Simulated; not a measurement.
Consider Cu in the fcc (Cu type) structure (space group Fm-3m, No. 225; a = 3.564 Å). Axes: x, y, z lie along the cube axes.

Calculations: plane-wave PAW DFT at the PBEsol level (unnamed code 420 eV), scalar-relativistic without spin-orbit coupling.

Before the change:

The shortest interatomic distance is 2.520 Å and the pressure comes out as 0.0 GPa.

One thing is altered: the cell is compressed by 1.50 % along x with no lateral relaxation, atoms relaxed at fixed cell.

Q: What does the calculation give for the shortest interatomic distance after the change?

A: The shortest interatomic distance decreases by 0.019 Å, from 2.520 Å to 2.501 Å.

Q: What happens to the pressure?

A: The pressure (mean of the normal stresses, compression positive) goes from zero to 2.7 GPa.

Q: What does the calculation give for the energy relative to the base after the change?

A: The energy increases by 1.7 meV/atom.

Without a gap, meshes like the base's 22×22×22 leave anisotropic stresses uncertain by several tenths of a GPa, and small strain energies with them. The cells carry an imposed strain or load. Stability against distortions was not tested. All final runs are without spin polarisation.
